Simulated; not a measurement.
The reference is KTaO3 in the cubic perovskite structure (space group Pm-3m, No. 221; a = 3.985 Å). Axes: x, y, z lie along the cube axes.

Computed with PBEsol, PAW, 420 eV (no SOC).

It is then changed as follows: every lattice vector is stretched by 2.27 %; the atoms relax in the strained cell.

### Question
Predict the stress tensor and what it implies for the stiffness.

### Answer
Stress of the strained cell less that of the base (GPa, compression positive):
```
 -11.75    0.00    0.00
   0.00  -11.75    0.00
   0.00    0.00  -11.75
```

Then B = −ΔP/(ΔV/V₀) with ΔV/V₀ = 0.0697 gives secant stiffness values (nonlinear terms included at this strain): B ≈ 169 GPa.

As a check, the harmonic strain energy −½ V₀ Δσ:ε is 32 meV/atom; the computed energy rise is 34 meV/atom.

No phonon test of stability was made.
